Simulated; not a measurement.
Start from CdF2 in the fluorite structure (space group Fm-3m, No. 225; a = 5.481 Å).

Structures relaxed with PBE (PAW; 420 eV plane waves; no spin-orbit coupling).

Base:

Simulated powder pattern, Cu Kα1, λ = 1.54056 Å (kinematic, ideal powder, no thermal factors, no anomalous dispersion; the 10 strongest lines at most, above 2 %, up to 2θ = 90°):

```
2θ (°)  I/Imax (%)    hkl
------  ----------  -----
28.17          100  (111)
32.65           21  (200)
46.84           63  (220)
55.56           43  (311)
58.26          6.0  (222)
68.40          9.0  (400)
75.55           17  (331)
77.87          8.3  (420)
87.01           18  (422)
```

Now apply this change: an isotropic linear strain of −2.00 %; the atoms relax in the strained cell.

Question: Predict the new powder pattern.

Answer: 
Simulated powder pattern, Cu Kα1, λ = 1.54056 Å (kinematic, ideal powder, no thermal factors, no anomalous dispersion; the 10 strongest lines at most, above 2 %, up to 2θ = 90°):

```
2θ (°)  I/Imax (%)    hkl
------  ----------  -----
28.76          100  (111)
33.33           21  (200)
47.85           62  (220)
56.79           42  (311)
59.57          6.0  (222)
70.00          8.8  (400)
77.37           16  (331)
79.77          8.3  (420)
89.25           18  (422)
```

The indices refer to the base's conventional cell; one index is shown for lines that coincide.

No phonon test of stability was made.
